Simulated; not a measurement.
## Response to strain in CdTe

Take CdTe in the rock salt structure (space group Fm-3m, No. 225; a = 6.024 Å; a model cell; relaxed with 0.1 eV smearing) as the base.

Strains are applied to the cell and any free atomic positions relax.

Calculations: PBE-D3(BJ) (PAW, without spin-orbit coupling).

Notes on the quantities. energy relative to the base: free energy F.

```json
[
 {"isotropic strain (%)": "0", "energy relative to the base (meV/atom)": "0.0"},
 {"isotropic strain (%)": "0.82", "energy relative to the base (meV/atom)": "2.7"},
 {"isotropic strain (%)": "2.67", "energy relative to the base (meV/atom)": "26.7"},
 {"isotropic strain (%)": "3.04", "energy relative to the base (meV/atom)": "?"},
 {"isotropic strain (%)": "4.18", "energy relative to the base (meV/atom)": "61.9"}
]
```

Fit ΔE = Aε² + Bε³ (ε in %) to the rows shown and predict the withheld row.

Least squares on the printed values gives A = 4.10 and B = -0.13 meV/atom (largest residual 0.0 meV/atom); this predicts 34.2 meV/atom, and the run gives 34.2 meV/atom, in agreement.

Whether these cells are dynamically stable was not tested. The base started in Pnma and relaxed to Fm-3m at this level. All final runs are without spin polarisation. This is not the structure that CdTe has at room temperature and ambient pressure.
